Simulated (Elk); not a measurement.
```yaml
crystal:
  lattice:
    - [4.11594, 0.00000, 0.00000]
    - [0.00000, 4.11594, 0.00000]
    - [0.00000, 0.00000, 4.11594]
  atoms:
    - { symbol: Cs, position: [0.00000, 0.00000, 0.00000] }
    - { symbol: Cl, position: [0.50000, 0.50000, 0.50000] }
```

Level of theory: LDA (PW92), all-electron FP-LAPW, Elk's shipped species files, APW+lo basis with extra local orbitals in Elk.

The set-up and first iterations of an Elk log for CsCl (Pm-3m, 2 atoms in the cell):

```
│ Elk code version 10.2.4 │

All units are atomic (Hartree, Bohr, etc.)

│ Ground-state run starting from atomic densities │

Lattice vectors :
   7.777993676       0.000000000       0.000000000
   0.000000000       7.777993676       0.000000000
   0.000000000       0.000000000       7.777993676

Unit cell volume      :    470.5467272
Brillouin zone volume :   0.5271532009

Muffin-tin inner radius fraction :   0.1000000000E-01

Nuclei treated as point charges

Species :    1 (Cs)
 parameters loaded from : Cs.in
 name : caesium
 nuclear charge    :   -55.00000000
 electronic charge :    55.00000000
 atomic mass :    242271.8144
 muffin-tin radius :    2.800000000
 number of radial points in muffin-tin :    697
 atomic positions (lattice), magnetic fields (Cartesian) :
   1 :   0.00000000  0.00000000  0.00000000    0.00000000  0.00000000  0.00000000

Species :    2 (Cl)
 parameters loaded from : Cl.in
 name : chlorine
   [... lines left out ...]
 using average radius
Maximum |G+k| for APW functions       :    3.000000000
Maximum (1/2)|G+k|²                   :    4.500000000
Maximum |G| for potential and density :    14.00000000
 potential will be trimmed for |G| > 2 gkmax
Constant for pseudocharge density :   10
Radial integration step length :    4

G-vector grid sizes :     35    35    35
Number of G-vectors :    21879

Maximum angular momentum used for
 APW functions                      :    8
 outer part of muffin-tin           :    6
 inner part of muffin-tin           :    2

Total nuclear charge    :   -72.00000000
Total core charge       :    46.00000000
Total valence charge    :    26.00000000
Total excess charge     :    0.000000000
Total electronic charge :    72.00000000

Effective Wigner radius, rₛ :    1.159828787

Number of empty states         :    8
Total number of valence states :   21
Total number of core states    :   46

Conduction state local-orbitals added automatically
Total number of local-orbitals :  149

Exchange-correlation functional :      3     0     0
 Perdew-Wang/Ceperley-Alder, Phys. Rev. B 45, 13244 (1992)
 gradient requirement :    0
 local density approximation (LDA)

Smearing type :    3
 Fermi-Dirac
Smearing width :   0.3674930000E-03
Effective electronic temperature (K) :    116.0451112

Mixing type :    3
 Broyden mixing, J. Phys. A: Math. Gen. 17, L317 (1984)

Kohn-Sham potential initialised from atomic data
│ Self-consistent loop started │
│ Loop number : 1 │
 total energy                :     -8250.72823411
│ Loop number : 2 │
 total energy                :     -8250.69487515
RMS change in Kohn-Sham potential (target) :   0.1348903347     (  0.1000000000E-05)
Absolute change in total energy (target)   :   0.3335895630E-01 (  0.1000000000E-03)
│ Loop number : 3 │
 total energy                :     -8250.16190546
RMS change in Kohn-Sham potential (target) :   0.1161860039     (  0.1000000000E-05)
Absolute change in total energy (target)   :   0.5413094333     (  0.1000000000E-03)
│ Loop number : 4 │
 total energy                :     -8248.96037636
RMS change in Kohn-Sham potential (target) :   0.9030735248E-01 (  0.1000000000E-05)
Absolute change in total energy (target)   :    1.336856458     (  0.1000000000E-03)
│ Loop number : 5 │
 total energy                :     -8246.68481578
RMS change in Kohn-Sham potential (target) :   0.4136329475E-01 (  0.1000000000E-05)
Absolute change in total energy (target)   :    2.609774692     (  0.1000000000E-03)
│ Loop number : 6 │
 total energy                :     -8247.53540871
RMS change in Kohn-Sham potential (target) :   0.3788357512E-01 (  0.1000000000E-05)
Absolute change in total energy (target)   :   0.1981492556     (  0.1000000000E-03)
│ Loop number : 7 │
 total energy                :     -8243.07892346
RMS change in Kohn-Sham potential (target) :   0.2133009406E-01 (  0.1000000000E-05)
   [... lines left out ...]
```

How does the run end?

The run ended unconverged after 200 iterations. It gives no final result for the task that was set. The log goes on:

```
Absolute change in total energy (target)   :    4.136558766     (  0.1000000000E-03)
│ Loop number : 134 │
 total energy                :     -8242.93289683
   [... lines left out ...]
RMS change in Kohn-Sham potential (target) :   0.9437360169E-01 (  0.1000000000E-05)
Absolute change in total energy (target)   :    32.90364296     (  0.1000000000E-03)
│ Loop number : 198 │
 total energy                :     -8240.05390788
RMS change in Kohn-Sham potential (target) :   0.6566651752E-01 (  0.1000000000E-05)
Absolute change in total energy (target)   :    2.596214926     (  0.1000000000E-03)
│ Loop number : 199 │
 total energy                :     -8243.12975958
RMS change in Kohn-Sham potential (target) :   0.2128459517E-01 (  0.1000000000E-05)
Absolute change in total energy (target)   :    2.426797974     (  0.1000000000E-03)
│ Loop number : 200 │
Reached self-consistent loops maximum

Energies :
 Fermi                       :     0.583641541240E-01
 total energy                :     -8235.54899420

Density of states at Fermi energy :   0.2721132899E-06
 (states/Hartree/unit cell)

Estimated indirect band gap :   0.1789235308
 from k-point      1 to k-point      1
Estimated direct band gap   :   0.1789235308
 at k-point      1

Charges :
 core                        :    46.00000000
 valence                     :    26.00000000
 interstitial                :    3.441419402
 muffin-tins (core leakage)
  species :    1 (Cs)
   atom    1                 :    52.93874176     (  0.1245717210E-04)
  species :    2 (Cl)
   atom    1                 :    15.61983883     (  0.1571006742E-04)
 total in muffin-tins        :    68.55858060
 total calculated charge     :    71.99547084
 total charge                :    72.00000000
 error                       :   0.4529164880E-02

│ Self-consistent loop stopped │
```

The starting cell comes from a database of computed structures (which also holds hypothetical and non-ambient phases and stackings), without a prior relaxation at this level. Its lattice was rescaled by a random factor within 2.5 % of one. Values depend on the basis (sphere radii, cutoffs, local orbitals), which need not be converged.

The run was DFT, LDA (PW92), all-electron FP-LAPW, Elk's shipped species files, APW+lo basis with extra local orbitals. Main settings of its input:

```
setting           value
-------  --------------
xctype                3
rgkmax              7.5
stype                 3
swidth   0.000367493 Ha
ngridk            4 4 4
gmaxvr        14 1/bohr
nxlo                  2
lorbcnd            true
lmaxi                 2
```
